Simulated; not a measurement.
The parent structure is AgI (space group P6_3mc, No. 186; a = 4.4352 Å, c = 14.6108 Å; layered, with I–Ag–Ag–I sheets stacked along the Cartesian z axis; not the ordinary wurtzite phase, which has the same space group).

It is then changed as follows: the layers are restacked (one layer a cell, next layer shifted by a/√3 one way, start R-3m; a/√3 is a third of the long diagonal of a hexagonal layer's cell, and shifts in brackets are in units of the in-plane vectors) and relaxed.

Levels (PAW): PBE-D3(BJ) (420 eV, no spin-orbit coupling); HSE06 (420 eV, spin-orbit coupling left out).

The geometry is relaxed with PBE-D3(BJ).

```
Property              Result
-------------------  -------
PBE-D3(BJ) band gap  1.43 eV
```

Task: What does HSE06 give at this geometry for the band gap?

Result: The band gap grows by 1.02 eV to 2.45 eV.

Single points use the geometry relaxed with PBE-D3(BJ). HSE06 gaps are upper bounds (no full band path). Spin-orbit coupling, missing from the scalar runs, can matter with I. Stability against distortions was not tested.
